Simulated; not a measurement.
# Mg3Sb2, pressure series

Take Mg3Sb2 (space group P-3m1, No. 164; a = 4.5669 Å, c = 7.2470 Å) as the base.

Cell and atoms are relaxed at each pressure.

Level of theory: r2SCAN, without spin-orbit coupling.

Notes on the quantities. enthalpy: H = E + PV relative to the base's energy.

```tsv
case	enthalpy	shortest interatomic distance	band gap
base	–	281.9 pm	0.61 eV
pressure −2 GPa	-0.33 eV/atom	285.4 pm	0.62 eV
pressure −1 GPa	-0.17 eV/atom	283.6 pm	0.63 eV
pressure 1.8 GPa	+0.29 eV/atom	279.2 pm	0.55 eV
pressure 4.2 GPa	+0.66 eV/atom	276.2 pm	0.48 eV
pressure 9 GPa	+1.36 eV/atom	271.2 pm	0.34 eV
pressure 18 GPa	+2.57 eV/atom	264.3 pm	0.09 eV
pressure 30 GPa	+4.04 eV/atom	257.6 pm	zero
pressure 45 GPa	+5.73 eV/atom	251.4 pm	zero
pressure 60 GPa	+7.29 eV/atom	246.5 pm	zero
```

Spin-orbit coupling, missing from the scalar runs, can matter with Sb. Load acts through the strain it causes; cell and atoms are relaxed under it. Stability against distortions was not tested. No other phases were tried under pressure. All final runs are without spin polarisation. A zero or small gap of Mg3Sb2 under pressure 18 GPa, Mg3Sb2 under pressure 30 GPa, Mg3Sb2 under pressure 45 GPa and Mg3Sb2 under pressure 60 GPa can be the functional's error rather than a property of the material.
